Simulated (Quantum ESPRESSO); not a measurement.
A working Quantum ESPRESSO input for HfNi5 (F-43m, 6 atoms in the cell) (DFT, PBEsol, plane waves, PSlibrary PAW (PBE) pseudopotentials):

```fortran
&CONTROL
  calculation = 'scf',
  prefix = 'pwscf',
  outdir = './tmp/',
  pseudo_dir = './',
  verbosity = 'high',
  tprnfor = .true.,
  tstress = .true.,
/
&SYSTEM
  ibrav = 2,
  A = 6.5960500000,
  nat = 6,
  ntyp = 3,
  ecutwfc = 55,
  ecutrho = 330,
  occupations = 'smearing',
  smearing = 'marzari-vanderbilt',
  degauss = 0.019992,
  nspin = 2,
  starting_magnetization(3) = 0.200,
  input_dft = 'pbesol',
/
&ELECTRONS
  conv_thr = 1.0d-9,
  mixing_beta = 0.2,
/
ATOMIC_SPECIES
Hf   178.4900  Hf.pbe-spn-kjpaw_psl.1.0.0.UPF
Ni1   58.6934  Ni.pbe-n-kjpaw_psl.1.0.0.UPF
Ni2   58.6934  Ni.pbe-n-kjpaw_psl.1.0.0.UPF
ATOMIC_POSITIONS {crystal}
Hf    0.5000000000    0.5000000000    0.5000000000
Ni1   0.8760100000    0.8760100000    0.8760100000
Ni1   0.3719700000    0.8760100000    0.8760100000
Ni1   0.8760100000    0.8760100000    0.3719700000
Ni1   0.8760100000    0.3719700000    0.8760100000
Ni2   0.2500000000    0.2500000000    0.2500000000
K_POINTS {automatic}
5 5 5  0 0 0
```

The run converged in 37 iterations: free energy E − TS -21811.8681 eV; Fermi level (on the code's own zero) 14.70 eV; pressure -1.79 GPa; largest force (vector length) 0.013 eV/Å; size of the cell's spin moment 0.65 μB; site moments (μB, in the program's spheres or projections) Hf -0.02, Ni 0.11, Ni 0.11, Ni 0.11, Ni 0.11, Ni 0.30. Each of these slips is then made, one at a time:

(1)
```diff
-  smearing = 'marzari-vanderbilt',
+  smearing = 'fermi',
```

(2)
```diff
-  input_dft = 'pbesol',
+  input_dft = 'tb09',
```

Q: What happens in each case?

A: 
(1) A value that the program does not know. The program stopped before any SCF iteration.
```
Error in routine  set_occupations (1):
smearing fermi unknown
```

(2) A functional that needs a library missing from this build. The program stopped before any SCF iteration.
```
Error in routine set_dft_from_name (2):
libxc needed for this functional
```

The starting cell comes from a database of computed structures (which also holds hypothetical and non-ambient phases and stackings), without a prior relaxation at this level. Only Ni2 was given a starting moment, which shrank to a small part of its start, while the Ni1 atoms, started at zero, gained small moments. Other magnetic states may lie lower.

Left out of this page: 3 runs of the series outside the window shown, repeating another row's setting, or not comparable.
